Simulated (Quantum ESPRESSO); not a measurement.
**A self-consistent single point of K2Se (Fm-3m, 3 atoms in the cell) with Quantum ESPRESSO**

Method: LDA (PZ), GBRV 1.5 ultrasoft (LDA) pseudopotentials (plane waves; Quantum ESPRESSO).

Input as run:

```fortran
&CONTROL
  calculation = 'scf',
  prefix = 'K2Se',
  outdir = './tmp/',
  pseudo_dir = './',
  verbosity = 'high',
  tprnfor = .true.,
  tstress = .true.,
/
&SYSTEM
  ibrav = 0,
  nat = 3,
  ntyp = 2,
  ecutwfc = 40,
  ecutrho = 200,
  occupations = 'fixed',
  nbnd = 16,
/
&ELECTRONS
  conv_thr = 1.0d-10,
  mixing_beta = 0.3,
/
ATOMIC_SPECIES
K     39.0983  k_lda_v1.4.uspp.F.UPF
Se    78.9710  se_lda_v1.uspp.F.UPF
ATOMIC_POSITIONS {crystal}
K     0.250000000    0.250000000    0.250000000
K     0.750000000    0.750000000    0.750000000
Se    0.000000000    0.000000000    0.000000000
K_POINTS {automatic}
8 8 8  0 0 0
CELL_PARAMETERS {bohr}
   0.000000000     7.248904376     7.248904376
   7.248904376     0.000000000     7.248904376
   7.248904376     7.248904376     0.000000000
```

Output, abridged:

```
     Message from routine setup:
     using ibrav=0 with symmetry is DISCOURAGED, use correct ibrav instead
     G-vector sticks info
     --------------------
     sticks:   dense  smooth     PW     G-vecs:    dense   smooth      PW
     Sum        1453    1159    349                36325    26133    4279

     bravais-lattice index     =            0
     lattice parameter (alat)  =      10.2515  a.u.
     unit-cell volume          =     761.8108 (a.u.)^3
     number of atoms/cell      =            3
     number of atomic types    =            2
     number of electrons       =        24.00
     number of Kohn-Sham states=           16
     kinetic-energy cutoff     =      40.0000  Ry
     charge density cutoff     =     200.0000  Ry
     scf convergence threshold =      1.0E-10
     mixing beta               =       0.3000
     number of iterations used =            8  plain     mixing
     Exchange-correlation= SLA  PZ   NOGX NOGC
                           (   1   1   0   0   0   0   0)

     crystal axes: (cart. coord. in units of alat)
               a(1) = (   0.000000   0.707107   0.707107 )
               a(2) = (   0.707107   0.000000   0.707107 )
               a(3) = (   0.707107   0.707107   0.000000 )

     reciprocal axes: (cart. coord. in units 2 pi/alat)
               b(1) = ( -0.707107  0.707107  0.707107 )
               b(2) = (  0.707107 -0.707107  0.707107 )
               b(3) = (  0.707107  0.707107 -0.707107 )

     ./k_lda_v1.4.uspp.F.UPF
     Pseudo is Ultrasoft + core correction, Zval =  9.0
     Using radial grid of  841 points,  6 beta functions with:
     Q(r) pseudized with  6 coefficients,  rinner =    1.500   1.500   1.500
                                                       1.500   1.500

     ./se_lda_v1.uspp.F.UPF
     Pseudo is Ultrasoft + core correction, Zval =  6.0
     Using radial grid of  877 points,  6 beta functions with:
     Q(r) pseudized with  8 coefficients,  rinner =    1.300   1.300   1.300
                                                       1.300   1.300

     atomic species   valence    mass     pseudopotential
     K                 9.00    39.09830     K ( 1.00)
     Se                6.00    78.97100     Se( 1.00)

     48 Sym. Ops., with inversion, found

   Cartesian axes

     site n.     atom                  positions (alat units)
         1        K      tau(   1) = (   0.3535534   0.3535534   0.3535534  )
         2        K      tau(   2) = (   1.0606602   1.0606602   1.0606602  )
         3        Se     tau(   3) = (   0.0000000   0.0000000   0.0000000  )

   Crystallographic axes

     site n.     atom                  positions (cryst. coord.)
         1        K      tau(   1) = (  0.2500000  0.2500000  0.2500000  )
         2        K      tau(   2) = (  0.7500000  0.7500000  0.7500000  )
         3        Se     tau(   3) = (  0.0000000  0.0000000  0.0000000  )

     number of k points=    29
                       cart. coord. in units 2pi/alat
        k(    1) = (   0.0000000   0.0000000   0.0000000), wk =   0.0039062
        k(    2) = (   0.0883883   0.0883883  -0.0883883), wk =   0.0312500
        k(    3) = (   0.1767767   0.1767767  -0.1767767), wk =   0.0312500
   [... 26 lines left out ...]

     Dense  grid:    36325 G-vectors     FFT dimensions: (  48,  48,  48)

     Smooth grid:    26133 G-vectors     FFT dimensions: (  45,  45,  45)

     Initial potential from superposition of free atoms

     starting charge      22.9944, renormalised to      24.0000

     Self-consistent Calculation

     iteration #  1     ecut=    40.00 Ry     beta= 0.30
     Davidson diagonalization with overlap

---- Real-time Memory Report at c_bands before calling an iterative solver
           159 MiB given to the printing process from OS
            53 MiB allocation reported by mallinfo(arena+hblkhd)
------------------
     ethr =  1.00E-02,  avg # of iterations =  5.4

     total energy              =    -157.30454466 Ry
     estimated scf accuracy    <       0.45505818 Ry

     iteration #  2     ecut=    40.00 Ry     beta= 0.30
     Davidson diagonalization with overlap

---- Real-time Memory Report at c_bands before calling an iterative solver
           194 MiB given to the printing process from OS
            67 MiB allocation reported by mallinfo(arena+hblkhd)
------------------
     ethr =  1.90E-03,  avg # of iterations =  2.2

     total energy              =    -157.33084989 Ry
     estimated scf accuracy    <       0.08895238 Ry

     iteration #  3     ecut=    40.00 Ry     beta= 0.30
     Davidson diagonalization with overlap

---- Real-time Memory Report at c_bands before calling an iterative solver
           195 MiB given to the printing process from OS
            68 MiB allocation reported by mallinfo(arena+hblkhd)
------------------
     ethr =  3.71E-04,  avg # of iterations =  6.2

     total energy              =    -157.35473589 Ry
     estimated scf accuracy    <       0.01357545 Ry

   [... 11 blocks of this kind left out ...]

     iteration # 15     ecut=    40.00 Ry     beta= 0.30
     Davidson diagonalization with overlap

---- Real-time Memory Report at c_bands before calling an iterative solver
           201 MiB given to the printing process from OS
            74 MiB allocation reported by mallinfo(arena+hblkhd)
------------------
     ethr =  9.28E-12,  avg # of iterations =  8.8

     total energy              =    -157.35903131 Ry
     estimated scf accuracy    <          1.6E-09 Ry

     iteration # 16     ecut=    40.00 Ry     beta= 0.30
     Davidson diagonalization with overlap

---- Real-time Memory Report at c_bands before calling an iterative solver
           201 MiB given to the printing process from OS
            74 MiB allocation reported by mallinfo(arena+hblkhd)
------------------
     ethr =  6.80E-12,  avg # of iterations =  2.0

     End of self-consistent calculation

          k = 0.0000 0.0000 0.0000 (  3287 PWs)   bands (ev):

   -26.9399 -26.8810 -10.7091 -10.7091 -10.7091 -10.5186 -10.5186 -10.5186
    -8.0470   1.9064   1.9064   1.9064   3.9475   7.2107   7.2107   9.2179

     occupation numbers
     1.0000   1.0000   1.0000   1.0000   1.0000   1.0000   1.0000   1.0000
     1.0000   1.0000   1.0000   1.0000   0.0000   0.0000   0.0000   0.0000

          k = 0.0884 0.0884-0.0884 (  3257 PWs)   bands (ev):

   -26.9376 -26.8832 -10.7056 -10.7024 -10.7024 -10.5404 -10.5263 -10.5263
    -8.0193   1.7566   1.9223   1.9223   4.3019   7.2160   7.2160   8.8226

     occupation numbers
     1.0000   1.0000   1.0000   1.0000   1.0000   1.0000   1.0000   1.0000
     1.0000   1.0000   1.0000   1.0000   0.0000   0.0000   0.0000   0.0000

   [... 27 blocks of this kind left out ...]

     highest occupied, lowest unoccupied level (ev):     2.0499    3.9475

!    total energy              =    -157.35903131 Ry
     estimated scf accuracy    <          6.1E-11 Ry

     The total energy is the sum of the following terms:
     one-electron contribution =     -58.23789711 Ry
     hartree contribution      =      34.73713735 Ry
     xc contribution           =     -47.11705367 Ry
     ewald contribution        =     -86.74121788 Ry

     convergence has been achieved in  16 iterations

     Forces acting on atoms (cartesian axes, Ry/au):

     atom    1 type  1   force =     0.00000000    0.00000000    0.00000000
   [... zero for the other atoms too ...]

     Total force =     0.000000     Total SCF correction =     0.000000

          total   stress  (Ry/bohr**3)                   (kbar)     P=      -22.03
  -0.00014974   0.00000000   0.00000000          -22.03        0.00        0.00
   0.00000000  -0.00014974  -0.00000000            0.00      -22.03       -0.00
  -0.00000000  -0.00000000  -0.00014974           -0.00       -0.00      -22.03

   JOB DONE.
```

The run converged in 16 iterations.

The starting cell comes from a database of computed structures (which also holds hypothetical and non-ambient phases and stackings), without a prior relaxation at this level.

Cost on one core of a shared machine: roughly 50 s.
